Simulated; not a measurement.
The parent structure is K2Sn2O3 (space group R-3m, No. 166; a = 6.022 Å, c = 14.089 Å (hexagonal axes)). Axes: x lies along a and z along c of the hexagonal cell.

Modification: uniaxial stress, 5 GPa compression along z, with the cell and atoms free to relax against it.

Levels (PAW): PBEsol (420 eV, no spin-orbit coupling); r2SCAN (500 eV, no spin-orbit coupling); HSE06 (420 eV, spin-orbit coupling left out).

One geometry, relaxed with PBEsol, under each level:

| level | band gap | lowest conduction level above the VBM at special points | pressure |
|---|---|---|---|
| PBEsol | 0.77 eV | Γ 0.77 eV; S₂ 1.61 eV; S₀ 1.61 eV; H₀ 1.75 eV | 1.66 GPa |
| r2SCAN | 1.11 eV | Γ 1.11 eV; S₂ 1.93 eV; S₀ 1.93 eV; H₀ 2.08 eV | 1.82 GPa |
| HSE06 | (withheld) | (withheld) | – |

Problem. Give the withheld HSE06 results.

Solution. 
- HSE06, band gap: 1.48 eV
- HSE06, lowest conduction level above the VBM at special points: Γ 1.48 eV; S₂ 2.28 eV; S₀ 2.28 eV

Single points use the geometry relaxed with PBEsol. Their cutoffs differ, which shifts pressures a little. Load acts through the strain it causes; cell and atoms are relaxed under it. Stability under load was not tested beyond the relaxation.
